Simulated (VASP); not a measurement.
ZnS: band gap against strain

ZnS (zinc blende, F-43m, 18.594 Å³/atom and stress up to 0.13 GPa in the relaxed cell, cube axes along x, y and z) under an engineering shear γ in the xy plane. LDA in VASP (plane waves, PAW), 480 eV, 10×10×10 Γ-centred mesh, Gaussian smearing 0.05 eV; ions are relaxed, or left where forces stay under 0.02 eV/Å, within the symmetry of each cell. Against the start cell, which lies near the measured one, the relaxed cell differs by -6.1 % in volume; the values below rest on it. Gaps are the smallest on the run's k-mesh, which can miss an edge that lies off it, without spin-orbit coupling; in all rows the valence edge lies at Γ and the conduction edge at Γ.

Here s stands for strain and Eg for gap.

| strain (%) | gap (eV) |
|---|---|
| 0.00 | 2.156 |
| 0.50 | 2.141 |
| 1.00 | 2.125 |
| 1.50 | 2.108 |
| 3.00 | ? |

Fit Eg of the 4 rows that show it with a straight line. Means: s 0.75000, Eg 2.1325. About the means, the sum of products is -0.040000 and the sum of squares of s is 1.2500; the slope is their ratio. Least squares gives Eg = 2.1565 - 0.03200·s. Residuals (row less fit): -0.0005, 0.0005, 0.0005, -0.0005; standard error 0.0007 (degrees of freedom: 2). Over these rows the gap moves by -3.20 ± 0.06 eV per unit strain.

Task: Estimate the missing Eg (s = 3.00); what did the run itself give?

Result: Eg = 2.1565 - 0.03200 × 3.0 = 2.0605 eV. The calculation gives 2.053 eV, 0.0075 eV below the prediction (7.3 % of the range of Eg in the table). The row lies outside the fitted rows, so this is an extrapolation. From the scatter of the fitted rows alone, a prediction at this place has a standard error of 0.0016 eV, so the miss is 4.7 times that.

A polynomial of degree 2 through the 6 other runs of the series gives 2.053 there, so most of the miss is curvature that the fit leaves out. Rows are the converged runs of the series near zero and its far end, less any whose ions stayed unrelaxed beside relaxed ones; series whose fitted rows scatter by over a few per cent of the range, as at a crossing or softening among them, aren't shown in this form. Most that stay on the fit to the last digits aren't either.
